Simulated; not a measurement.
Base system: PbSe in the rock salt structure (space group Fm-3m, No. 225; a = 6.218 Å). Axes: x, y, z lie along the cube axes.

Method: PBE, no spin-orbit coupling.

Base values:

| Property | Value |
|---|---|
| Valley order | L along ⟨111⟩ 0.43 eV; a point along ⟨110⟩, about 0.6 Å⁻¹ from Γ 1.22 eV |
| Smallest direct gap | 0.43 eV |

It is then changed as follows: a pure shear with ε_xy = ε_yx = 0.0171, atoms relaxed at fixed cell.

Predict the new valley order, smallest direct gap and energy relative to the base.

The valley order (the lowest conduction-band minima on the path, energy above the VBM, named in the base's zone) changes from L along ⟨111⟩ 0.43 eV; a point along ⟨110⟩, about 0.6 Å⁻¹ from Γ 1.22 eV to L along [1-11] 0.28 eV; L along [111] 0.43 eV; a point along [1-10], about 0.6 Å⁻¹ from Γ 1.01 eV; a point along [110], about 0.6 Å⁻¹ from Γ 1.29 eV; the smallest direct gap shrinks by 0.018 eV (0.43 eV → 0.42 eV); the energy goes up by 1.9 meV/atom.

Spin-orbit coupling, missing from the scalar runs, can matter with Pb. The cells carry an imposed strain or load. Whether these cells are dynamically stable was not tested. The zero or small gap of PbSe under tensor shear ε_xy = +1.71 % can change with the level of theory.
